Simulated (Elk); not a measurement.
# Elk run on VN (I4mm, 2 atoms in the cell): self-consistent single point

Level of theory: PBEsol, all-electron FP-LAPW, Elk's shipped species files, default APW+lo basis (Elk 10.2.4).

Input:

```
tasks
  0

xctype
  22

rgkmax
  7.0

rmtscf
  0.85

stype
  3

swidth
  0.00367493

scale
  5.559686101

avec
    0.0000000000    0.7071067812    0.7071067812
    0.7071067812    0.0000000000    0.7071067812
    0.7071067812    0.7071067812    0.0000000000

sppath
  'species/'

atoms
  2   : nspecies
  'V.in'   : spfname
  1   : natoms; atposl, bfcmt below
  0.0120170000  0.0120170000  -0.0120170000    0.0 0.0 0.0
  'N.in'   : spfname
  1   : natoms; atposl, bfcmt below
  0.5000000000  0.5000000000  0.5000000000    0.0 0.0 0.0

ngridk
  7 7 7
```

Log, with long lists cut:

```
│ Elk code version 10.2.4 │

All units are atomic (Hartree, Bohr, etc.)

│ Ground-state run starting from atomic densities │

Lattice vectors :
   0.000000000       3.931291743       3.931291743
   3.931291743       0.000000000       3.931291743
   3.931291743       3.931291743       0.000000000

Unit cell volume      :    121.5166584
Brillouin zone volume :    2.041285669

Muffin-tin inner radius fraction :   0.1000000000E-01

Nuclei treated as point charges

Species :    1 (V)
 parameters loaded from : V.in
 name : vanadium
 nuclear charge    :   -23.00000000
 electronic charge :    23.00000000
 atomic mass :    92860.67375
 muffin-tin radius :    2.040000000
 number of radial points in muffin-tin :    497
 atomic positions (lattice), magnetic fields (Cartesian) :
   1 :   0.00000000  0.00000000  0.00000000    0.00000000  0.00000000  0.00000000

Species :    2 (N)
 parameters loaded from : N.in
 name : nitrogen
 nuclear charge    :   -7.000000000
 electronic charge :    7.000000000
 atomic mass :    25532.65214
 muffin-tin radius :    1.530000000
 number of radial points in muffin-tin :    297
 atomic positions (lattice), magnetic fields (Cartesian) :
   1 :   0.48798300  0.48798300  0.51201700    0.00000000  0.00000000  0.00000000

Total number of atoms per unit cell :    2

Spin treatment :
 spin-unpolarised

Number of Bravais lattice symmetries :   48
Number of crystal symmetries         :    8
Crystal has no inversion symmetry
Complex Hermitian eigensolver will be used

k-point grid :      7     7     7
k-point offset :    0.000000000       0.000000000       0.000000000
k-point set is reduced with full crystal symmetry group
Total number of k-points :       70

Muffin-tin radius times maximum |G+k| :    7.000000000
 using average radius
Maximum |G+k| for APW functions       :    3.921568627
Maximum (1/2)|G+k|²                   :    7.689350250
Maximum |G| for potential and density :    12.00000000
 potential will be trimmed for |G| > 2 gkmax
Constant for pseudocharge density :    6
Radial integration step length :    4

G-vector grid sizes :     24    24    24
Number of G-vectors :     3527

Maximum angular momentum used for
 APW functions                      :    8
 outer part of muffin-tin           :    6
 inner part of muffin-tin           :    1

Total nuclear charge    :   -30.00000000
Total core charge       :    12.00000000
Total valence charge    :    18.00000000
Total excess charge     :    0.000000000
Total electronic charge :    30.00000000

Effective Wigner radius, rₛ :   0.9888763372

Number of empty states         :    8
Total number of valence states :   17
Total number of core states    :   12

Total number of local-orbitals :   18

Exchange-correlation functional :     22     0     0
 PBEsol, Phys. Rev. Lett. 100, 136406 (2008)
 gradient requirement :    1
 generalised gradient approximation (GGA)

Smearing type :    3
 Fermi-Dirac
Smearing width :   0.3674930000E-02
Effective electronic temperature (K) :    1160.451112

Mixing type :    3
 Broyden mixing, J. Phys. A: Math. Gen. 17, L317 (1984)

Kohn-Sham potential initialised from atomic data

│ Self-consistent loop started │
│ Loop number : 1 │
 total energy                :     -999.651226834
│ Loop number : 2 │
 total energy                :     -999.850594539
RMS change in Kohn-Sham potential (target) :    2.091576305     (  0.1000000000E-05)
Absolute change in total energy (target)   :   0.1993677050     (  0.1000000000E-03)
│ Loop number : 3 │
 total energy                :     -999.699368696
RMS change in Kohn-Sham potential (target) :    2.058614166     (  0.1000000000E-05)
Absolute change in total energy (target)   :   0.1013839163     (  0.1000000000E-03)
│ Loop number : 4 │
 total energy                :     -1001.40109281
RMS change in Kohn-Sham potential (target) :    1.086704692     (  0.1000000000E-05)
Absolute change in total energy (target)   :    1.676378134     (  0.1000000000E-03)
│ Loop number : 5 │
 total energy                :     -1002.50510136
RMS change in Kohn-Sham potential (target) :   0.3998126117     (  0.1000000000E-05)
Absolute change in total energy (target)   :    1.523103085     (  0.1000000000E-03)
│ Loop number : 6 │
 total energy                :     -1002.61483457
RMS change in Kohn-Sham potential (target) :   0.1300308913     (  0.1000000000E-05)
Absolute change in total energy (target)   :   0.4905089769     (  0.1000000000E-03)
│ Loop number : 7 │
 total energy                :     -1003.01012982
RMS change in Kohn-Sham potential (target) :   0.2497313949E-01 (  0.1000000000E-05)
Absolute change in total energy (target)   :   0.5179225019     (  0.1000000000E-03)
│ Loop number : 8 │
 total energy                :     -1002.85297018
RMS change in Kohn-Sham potential (target) :   0.1585486188E-01 (  0.1000000000E-05)
Absolute change in total energy (target)   :   0.2767901513E-01 (  0.1000000000E-03)
│ Loop number : 9 │
 total energy                :     -1003.08919272
RMS change in Kohn-Sham potential (target) :   0.8699147466E-02 (  0.1000000000E-05)
Absolute change in total energy (target)   :   0.2293027860     (  0.1000000000E-03)
│ Loop number : 10 │
 total energy                :     -1002.99213931
RMS change in Kohn-Sham potential (target) :   0.8427994674E-03 (  0.1000000000E-05)
Absolute change in total energy (target)   :   0.3972772161E-01 (  0.1000000000E-03)
│ Loop number : 11 │
 total energy                :     -1003.00064193
RMS change in Kohn-Sham potential (target) :   0.2660212354E-03 (  0.1000000000E-05)
Absolute change in total energy (target)   :   0.1429307961E-02 (  0.1000000000E-03)
│ Loop number : 12 │
 total energy                :     -1003.00299739
RMS change in Kohn-Sham potential (target) :   0.1322492231E-03 (  0.1000000000E-05)
Absolute change in total energy (target)   :   0.1998134865E-02 (  0.1000000000E-03)
│ Loop number : 13 │
 total energy                :     -1003.00461234
RMS change in Kohn-Sham potential (target) :   0.2771397795E-04 (  0.1000000000E-05)
Absolute change in total energy (target)   :   0.2114481150E-02 (  0.1000000000E-03)
│ Loop number : 14 │
 total energy                :     -1003.00455067
RMS change in Kohn-Sham potential (target) :   0.5467907523E-05 (  0.1000000000E-05)
Absolute change in total energy (target)   :   0.4669528944E-03 (  0.1000000000E-03)
│ Loop number : 15 │
 total energy                :     -1003.00447931
RMS change in Kohn-Sham potential (target) :   0.2233610965E-05 (  0.1000000000E-05)
Absolute change in total energy (target)   :   0.4537977600E-04 (  0.1000000000E-03)
│ Loop number : 16 │
 total energy                :     -1003.00447976
RMS change in Kohn-Sham potential (target) :   0.5549198685E-06 (  0.1000000000E-05)
Absolute change in total energy (target)   :   0.1179082119E-04 (  0.1000000000E-03)
Convergence targets achieved

│ Loop number : 17 │

Energies :
 Fermi                       :     0.465422774325
 sum of eigenvalues          :     -576.745817916
 electron kinetic            :      1012.24506150
 core electron kinetic       :      918.472505543
 Coulomb                     :     -1964.12455196
 Coulomb potential           :     -1522.18511577
 nuclear-nuclear             :     -158.831712195
 electron-nuclear            :     -2088.40056376
 Hartree                     :      283.107723994
 Madelung                    :     -1203.03199407
 xc potential                :     -66.8057636441
 exchange                    :     -49.6717147000
 correlation                 :     -1.45133146874
 electron entropic           :    -0.194493203246E-02
 total energy                :     -1003.00448156

Density of states at Fermi energy :    41.49639649
 (states/Hartree/unit cell)

Estimated indirect band gap :   0.2699427327E-02
 from k-point     35 to k-point     29
Estimated direct band gap   :   0.7358329195E-02
 at k-point     35

Charges :
 core                        :    12.00000000
 valence                     :    18.00000000
 interstitial                :    3.469949556
 muffin-tins (core leakage)
  species :    1 (V)
   atom    1                 :    20.80434378     (  0.8078902880E-08)
  species :    2 (N)
   atom    1                 :    5.725706666     (  0.3258861226E-05)
 total in muffin-tins        :    26.53005044
 total calculated charge     :    30.00440530
 total charge                :    30.00000000
 error                       :   0.4405299601E-02

│ Self-consistent loop stopped │
```

The run converged in 17 iterations. The count includes the last loop, which Elk runs after its targets are met.

The starting cell has typed, rounded lattice constants, without a prior relaxation at this level. Its lattice was rescaled by up to half a per cent. One atom was moved a little off its site on purpose. Spin polarisation is off, so a magnetic state, if there is one, cannot be reached. Values depend on the basis (sphere radii, cutoffs, local orbitals), which need not be converged. The log's line on a gap gives a spacing of levels on this mesh, which the program prints for metals too.
